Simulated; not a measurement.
Substrate model: Si(100) 2x1 dimer surface, one row of 4 dimers, 5 layers, bottom layer H-capped and fixed, every top atom capped by H; cell 7.7 x 15.3 Å; two neighbouring H replaced by OH; about 5 Å thick over the host's atoms, 24 atoms held; the lower dihydride is canted and the layers over it are shifted sideways by a few tenths of an Å, alike in all states. Calculation: PBE-D3(BJ) (plane waves to 420 eV, PAW). Sampling: 2x1x1 k points. The slab states were run without spin polarisation. Slab thickness, cell and mesh are as stated and are not converged limits. All energies are electronic energies at 0 K, without vibrations. Each state was relaxed from one prepared geometry.

One H2O a cell is brought to the surface left by an earlier step (B2H6 exchanges a ligand with a surface O-H group and H2 forms), after H2 has left. Relaxed result near the molecule:

| atom | x (Å) | y (Å) | z (Å) |
|---|---|---|---|
| Si(32) | 1.692 | 8.282 | 7.574 |
| Si(33) | 1.664 | 12.169 | 7.615 |
| Si(34) | 4.100 | 8.289 | 7.598 |
| Si(36) | 8.705 | 10.231 | 6.432 |
| Si(38) | 4.707 | 10.243 | 6.433 |
| H(60) | 1.084 | 12.233 | 8.997 |
| H(61) | 4.599 | 12.229 | 9.022 |
| O(62) | 4.544 | 8.069 | 9.190 |
| O(64) | 1.156 | 8.204 | 9.189 |
| H(65) | 1.399 | 7.373 | 9.631 |
| B(a0) | 5.232 | 8.699 | 10.203 |
| B(a1) | 6.368 | 10.011 | 9.901 |
| H(a2) | 5.117 | 10.074 | 10.199 |
| H(a3) | 6.599 | 8.755 | 9.976 |
| H(a5) | 5.084 | 8.315 | 11.329 |
| H(a6) | 6.544 | 10.369 | 8.769 |
| H(a7) | 6.956 | 10.517 | 10.813 |
| O(b0) | 2.700 | 10.296 | 10.327 |
| H(b1) | 2.064 | 9.586 | 10.091 |
| H(b2) | 2.138 | 11.053 | 10.552 |

**Question.** What is the adsorption energy against the free H2O and the slab before, and how much of it is dispersion?

**Answer.** -0.37 eV (negative: bound); the D3 term gives -0.17 eV of it. Its closest contacts to the rest of the cell: H(b1)...O(64) 1.88 Å, H(b2)...H(60) 2.22 Å, H(b1)...H(65) 2.36 Å.
